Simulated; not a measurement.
# Pressure series in CsVN2

Start from CsVN₂ (space group Fd-3m, No. 227; a = 8.317 Å; a cell from a computed database, its experimental status unchecked).

Cell and atoms are relaxed at each pressure.

Level of theory: r2SCAN, no spin-orbit coupling.

Base values:

| Item | Value |
|---|---|
| Band gap | 0.77 eV |

Task: The aim is a band gap between 0.93 eV and 1.03 eV. Which of these changes reaches it?
(A) pressure 60 GPa
(B) pressure −2 GPa
(C) pressure 18 GPa

Result: C, pressure 18 GPa. It gives 0.99 eV; pressure 60 GPa gives 1.33 eV; pressure −2 GPa gives 0.74 eV. Changes not listed may reach it too

Load acts through the strain it causes; cell and atoms are relaxed under it. Stability against distortions was not tested. No other phases were tried under pressure. Seeded moments were not kept for the base. The final runs are not spin-polarised.
